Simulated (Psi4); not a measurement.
Psi4 1.11, PBE/def2-svp: In(Cl)2(NCO) (O=C=[N][In]([Cl])[Cl]), 6 atoms. The geometry is a generated start, not checked to be a minimum at this level.

| Property | Value |
|---|---|
| task | gradient |
| method | pbe |
| basis | def2-svp |
| memory | 7 GB |
| scf_type | df (default) |
| guess | auto, which took SAD (default) |
| diis_max_vecs | 10 (default) |
| scf_initial_accelerator | adiis (default) |
| e_convergence | 1e-08 (default) |
| d_convergence | 1e-08 (default) |
| effective core potentials | those of the basis set, past Kr |
| basis functions (reference run) | 104 |
| grid points (reference run) | 1096994 |

```xyz
6

In     0.7595    -0.5568     0.7773
Cl     2.9659    -0.7440     0.2701
Cl    -0.2864    -1.5047     2.5658
N     -0.3038     0.6798    -0.4195
C     -1.1677     0.9041    -1.2110
O     -1.9675     1.2216    -1.9827
```

Differences are taken against the run with dft_radial_points = 200, dft_spherical_points = 974, dft_pruning_scheme = none (default); no run here is proven converged. Each setting ran once; only counts and results are compared.

Settings tried, all else as in the reference:
- dft_radial_points = 150, dft_spherical_points = 770
- dft_radial_points = 35, dft_spherical_points = 110
- dft_radial_points = 50, dft_spherical_points = 194
- dft_radial_points = 75 (default), dft_spherical_points = 302 (default)
- dft_radial_points = 75 (default), dft_spherical_points = 434
- dft_radial_points = 99, dft_spherical_points = 590, dft_pruning_scheme = treutler
- dft_radial_points = 25, dft_spherical_points = 50
- dft_radial_points = 75 (default), dft_spherical_points = 302 (default), dft_pruning_scheme = treutler
- dft_radial_points = 75 (default), dft_spherical_points = 302 (default), dft_pruning_scheme = robust
- dft_radial_points = 99, dft_spherical_points = 590

Problem. Sort the settings: which keep to the reference within 10 meV/atom in energy, 100 meV/Å in forces (largest component), and which don't?

Solution. Within it: dft_radial_points = 150, dft_spherical_points = 770; dft_radial_points = 99, dft_spherical_points = 590; dft_radial_points = 99, dft_spherical_points = 590, dft_pruning_scheme = treutler; dft_radial_points = 75 (default), dft_spherical_points = 434; dft_radial_points = 75 (default), dft_spherical_points = 302 (default), dft_pruning_scheme = robust; dft_radial_points = 75 (default), dft_spherical_points = 302 (default); dft_radial_points = 75 (default), dft_spherical_points = 302 (default), dft_pruning_scheme = treutler; dft_radial_points = 50, dft_spherical_points = 194. Outside: dft_radial_points = 35, dft_spherical_points = 110; dft_radial_points = 25, dft_spherical_points = 50.

| setting | grid points | energy against the reference | difference in forces (largest component) |
|---|---|---|---|
| the reference | 1096994 | — | — |
| dft_radial_points = 150, dft_spherical_points = 770 | 653942 | under 0.001 meV/atom | 1.0 meV/Å |
| dft_radial_points = 99, dft_spherical_points = 590 | 332941 | under 0.001 meV/atom | 1.6 meV/Å |
| dft_radial_points = 99, dft_spherical_points = 590, dft_pruning_scheme = treutler | 199519 | −0.0063 meV/atom | 1.8 meV/Å |
| dft_radial_points = 75 (default), dft_spherical_points = 434 | 185739 | +0.016 meV/atom | 4.6 meV/Å |
| dft_radial_points = 75 (default), dft_spherical_points = 302 (default), dft_pruning_scheme = robust | 95698 | +0.024 meV/atom | 20 meV/Å |
| dft_radial_points = 75 (default), dft_spherical_points = 302 (default) | 129288 | +0.024 meV/atom | 20 meV/Å |
| dft_radial_points = 75 (default), dft_spherical_points = 302 (default), dft_pruning_scheme = treutler | 81178 | +0.020 meV/atom | 20 meV/Å |
| dft_radial_points = 50, dft_spherical_points = 194 | 56199 | +0.52 meV/atom | 67 meV/Å |
| dft_radial_points = 35, dft_spherical_points = 110 | 22325 | −18 meV/atom | 190 meV/Å |
| dft_radial_points = 25, dft_spherical_points = 50 | 7304 | +470 meV/atom | 530 meV/Å |

Total energies are compared; such shifts often cancel in part in energy differences. The gradients leave out the derivatives of the grid weights. Also tried and not ranked: dft_radial_points = 99, dft_spherical_points = 590, dft_pruning_scheme = robust (same energy as a listed run). The tolerance is a choice made for this comparison.
